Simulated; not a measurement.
## ZnO: response to strain

Consider ZnO in the wurtzite structure (space group P6_3mc, No. 186; a = 3.2352 Å, c = 5.2113 Å). Axes: x lies along a and z along c of the hexagonal cell.

Strains are applied to the cell and any free atomic positions relax; under biaxial strain the out-of-plane vector relaxes too; under stress the whole cell relaxes.

All numbers come from r2SCAN (PAW; 500 eV plane waves; without spin-orbit coupling), earlier PAW set.

Notes on the quantities. electron mass: principal values.

| case | space group | electron mass | volume per atom |
|---|---|---|---|
| base | P6_3mc (No. 186) | 0.19 mₑ (at Γ) | 11.81 Å³ |
| biaxial strain +0.51 %, plane normal [001], relaxed out of plane | P6_3mc (No. 186) | 0.19 mₑ (at Γ) | 11.87 Å³ |
| biaxial strain +2.06 %, plane normal [001], relaxed out of plane | P6_3mc (No. 186) | 0.18, 0.18, 0.20 mₑ (at Γ) | ___ |
| biaxial strain +2.49 %, plane normal [001], relaxed out of plane | P6_3mc (No. 186) | 0.18, 0.18, 0.20 mₑ (at Γ) | 12.07 Å³ |
| isotropic strain −5.03 % | P6_3mc (No. 186) | 0.22 mₑ (at Γ) | 10.12 Å³ |
| isotropic strain −4.77 % | P6_3mc (No. 186) | 0.22 mₑ (at Γ) | 10.20 Å³ |
| isotropic strain −0.75 % | P6_3mc (No. 186) | 0.19 mₑ (at Γ) | 11.55 Å³ |
| isotropic strain +0.15 % | P6_3mc (No. 186) | 0.19 mₑ (at Γ) | 11.86 Å³ |
| uniaxial strain ε_xx = +4.45 % | Cmc2_1 (No. 36) | 0.18 mₑ (at Γ) | 12.33 Å³ |
| uniaxial stress, 5 GPa tension along x | Cmc2_1 (No. 36) | 0.19 mₑ (at Γ) | 11.91 Å³ |

### Question
What belongs in the blanks?

### Answer

- biaxial strain +2.06 %, plane normal [001], relaxed out of plane, volume per atom: 12.03 Å³

The levels and masses belong to the bands next to the band gap. Effective masses come from finite differences of ±0.01 Å⁻¹. One number stands for values within 4 % of each other. Stability under load was not tested beyond the relaxation.
